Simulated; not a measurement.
Worked example: self-consistent single point of Li2Si (R-3m, 6 atoms in the cell) in the unnamed code.

Computed with LDA (PW92), PAW files made with PBE (plane waves; the unnamed code).

```
Li2Si
1.0
    2.17097     1.25341     6.13243
   -2.17097     1.25341     6.13243
    0.00000    -2.50682     6.13243
Li Si
4 2
Direct
  0.35900   0.35900   0.35900
  0.64100   0.64100   0.64100
  0.79496   0.79496   0.79496
  0.20504   0.20504   0.20504
  0.06147   0.06147   0.06147
  0.93853   0.93853   0.93853
```

Reference input (self-consistent single point, DFT, PBEsol, plane waves, PAW files made with PBE): kpoints.mp_grid.grid = 9 9 9; hamiltonian.xc = pbesol; hamiltonian.pseudopotentials = {kind: paw} (the program's default PAW files); scf.occupations.method = fermi_dirac; scf.occupations.width = 0.1 eV. This run's input differs from it in these lines:

Unnamed-code input:
```diff
@@ -16,3 +16,3 @@
 hamiltonian:
-  xc: pbesol
+  xc: lda
   pseudopotentials: { paw: { folder: ./paw }, kind: paw }
```

The program printed (abridged):

```
SCF iter   1: F=—  HF=-2025.559378 eV  |F-HF|=—  |Δ(HF+E_count)|=         —  Δρ=1.66e-2  dr2=6.89e-1  ethr=3.10e-3  ⟨swp⟩=6.9  Hψ=8867  notcnv=0  defer=2
all-band conjugate gradients solve this SCF's bands
preconditioner: auto → Kerker (q_TF=auto, 2.086 Å⁻¹)
SCF iter   2: F=—  HF=-2025.456821 eV  |F-HF|=—  |Δ(HF+E_count)|=   1.03e-1  Δρ=1.08e-2  dr2=3.38e-1  ethr=3.10e-3  ⟨swp⟩=1.0  Hψ=2042  notcnv=0  defer=3
   [... lines left out ...]
SCF iter   5: F=—  HF=-2025.370480 eV  |F-HF|=—  |Δ(HF+E_count)|=   2.85e-4  Δρ=1.96e-4  dr2=5.03e-5  ethr=1.05e-5  ⟨swp⟩=2.0  Hψ=1567  notcnv=0  defer=3
SCF iter   6: F=—  HF=-2025.370495 eV  |F-HF|=—  |Δ(HF+E_count)|=   1.54e-5  Δρ=3.13e-5  dr2=1.95e-6  ethr=2.52e-7  ⟨swp⟩=2.2  Hψ=1705  notcnv=0  defer=4
SCF iter   7: F=—  HF=-2025.370495 eV  |F-HF|=—  |Δ(HF+E_count)|=   2.70e-7  Δρ=7.06e-6  dr2=1.07e-7  ethr=9.75e-9  ⟨swp⟩=2.1  Hψ=1746  notcnv=0  defer=4
SCF iter   8: F=-2025.370495 eV  HF=-2025.370495 eV  |F-HF|=5.36e-9  |Δ(HF+E_count)|=   5.52e-9  Δρ=1.97e-6  dr2=1.13e-8  ethr=5.00e-10  ⟨swp⟩=6.0  Hψ=5998  notcnv=0
SCF 1 converged in 8 iterations: F = -2025.370495 eV  dr2 = 1.13e-8
Free energy (F): -2025.370495 eV
Internal energy: -2025.334774 eV  (E = F + TS)
E sigma→0 (E₀):  -2025.352635 eV
Entropy (-TS):   -0.035721 eV (-5.954 meV/atom)
Fermi energy:    3.414116 eV
--- Forces (eV/Å), atoms counted from 1 ---
  atom   1  Li     0.00000000     0.00000000    -0.09603809
  atom   2  Li    -0.00000000    -0.00000000     0.09603809
  atom   3  Li    -0.00000000     0.00000000    -0.02886417
  atom   4  Li     0.00000000    -0.00000000     0.02886417
  atom   5  Si     0.00000000     0.00000000     0.05784563
  atom   6  Si    -0.00000000    -0.00000000    -0.05784563
--- Stress (GPa, compression-positive) ---
       -1.878807      -0.000000      -0.000000
       -0.000000      -1.878807      -0.000000
       -0.000000      -0.000000      -2.131720
  P = ⅓ Tr σ = -1.9631 GPa (-19.631 kbar)
  The stress holds the Pulay correction. Without it, at fixed plane waves, as pw.x and ABINIT print it: P = -1.9683 GPa
```

The run converged in 8 iterations. Against the reference run the pressure goes from -0.42 to -1.96 GPa and the largest force goes from 0.149 to 0.096 eV/Å.

The starting cell comes from a database of computed structures (which also holds hypothetical and non-ambient phases and stackings), without a prior relaxation at this level. The unnamed code's pressure includes its estimate of the finite-basis (Pulay) stress.
